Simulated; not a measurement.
**CaTiO3 under a change: O → Se**

Take CaTiO$_{3}$ in the cubic perovskite structure (space group Pm-3m, No. 221; a = 3.8824 Å; a model cell) as the base.

The change: every O is replaced by Se, then cell and atoms are relaxed.

Computed with PBE (PAW, without spin-orbit coupling), earlier PAW set. Settings: 9×9×9 k-points, 0.05 eV Fermi–Dirac smearing.

| quantity | base | changed | shift |
|---|---|---|---|
| volume per atom | 11.70 Å³ | 24.86 Å³ | +13.153 Å³ |
| density | 3.86 g/cm³ | 4.34 g/cm³ | +0.48 g/cm³ |
| lattice parameter a | 3.882 Å | 4.990 Å | +1.108 Å |
| space group | Pm-3m (No. 221) | Pm-3m (No. 221) | – |
| shortest interatomic distance | 1.941 Å | 2.495 Å | +0.554 Å |
| band gap | 1.90 eV | zero | – |

Whether these cells are dynamically stable was not tested. As relaxed here, CaTiSe3 is a hypothetical phase, not in the database extracts checked. The final runs are not spin-polarised. Many cubic perovskites are stable only at high temperature; tilts and polar distortions were not tested. CaTiSe3 has a high density of states at the Fermi level and may be magnetic at this level.
